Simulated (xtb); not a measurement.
xtb 6.7.1, GFN2-xTB: V(NH)(OiPr)(NMe2)2 (CC(C)[O][V](=[NH])([N](C)C)[N](C)C), 32 atoms. The geometry is a generated start, not checked to be a minimum at this level.

run flags: --grad
method: GFN2-xTB
--acc: 1 (default)
--etemp (K): 300 (default)
basis functions: 74
valence electrons: 74

Charge 0 and multiplicity 1 are set for this test and not shown to be the ground state.

One run each on 1 thread. Values of broydamp tried: 0.02, 0.05, 0.1, 0.2, 0.4 (default), 0.6, 0.8, 1.

Problem. Predict the course of the SCC iterations along this series.

Solution. Fewest SCC iterations, within one of each other: 0.1 with 18, 0.2 with 19. The count rises to 45 at 0.02. All converge to one solution.

```tsv
broydamp	SCC iterations	end
0.02	45	same solution
0.05	24	same solution
0.1	18	same solution
0.2	19	same solution
0.4 (default)	20	same solution
0.6	22	same solution
0.8	22	same solution
1	23	same solution
```
